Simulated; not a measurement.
# How the chemistry of the join moves the hole barrier: bcc Mo (0 0 1) on silicon (0 0 1)

Periodic stacks without vacuum, bcc Mo (0 0 1) on silicon (0 0 1); both interfaces of a cell carry the change, in one in-plane cell and from one registry, and each cell is one relaxation from one start. Barriers are from the Fermi level to the substrate's bulk edges by the potential line-up, at PBE, whose gaps run too small. 2 further cells gave no line-up that passed the checks and are left out.

Plane-wave PAW runs of the program, PBE at 420 eV, without spin–orbit coupling or a Hubbard term. The relaxations are without spin polarisation. The cells are models built for this series, cut from the relaxed bulk crystals, not measured interface structures.

| interface | hole barrier (eV) | electron barrier (eV) | shift of the hole barrier (eV) | Pauling electronegativity of the guest |
|---|---|---|---|---|
| as cut | 0.25 | 0.36 | 0 | – |
| P on 5 of 5 substrate sites at each interface | 0.18 | 0.43 | -0.07 | 2.19 |
| Al on 2 of 5 substrate sites at each interface | 0.19 | 0.42 | -0.06 | 1.61 |
| B on 2 of 5 substrate sites at each interface | 0.22 | 0.39 | -0.03 | 2.04 |
| C on 2 of 5 substrate sites at each interface | 0.22 | 0.39 | -0.03 | 2.55 |
| P on 2 of 5 substrate sites at each interface | 0.22 | 0.39 | -0.03 | 2.19 |
| 2 Se added to 5 surface sites at each interface | 0.22 | 0.39 | -0.03 | 2.55 |
| Sb on 2 of 5 substrate sites at each interface | 0.23 | 0.38 | -0.02 | 2.05 |
| As on 2 of 5 substrate sites at each interface | 0.23 | 0.38 | -0.02 | 2.18 |
| B on 5 of 5 substrate sites at each interface | 0.28 | 0.33 | +0.03 | 2.04 |

Shifts are against the cell as cut, whose hole barrier is 0.25 eV. They span -0.07 to +0.03 eV: 0 changes lower it by 0.1 eV or more, 0 raise it as much, and 9 leave it within 0.1 eV.
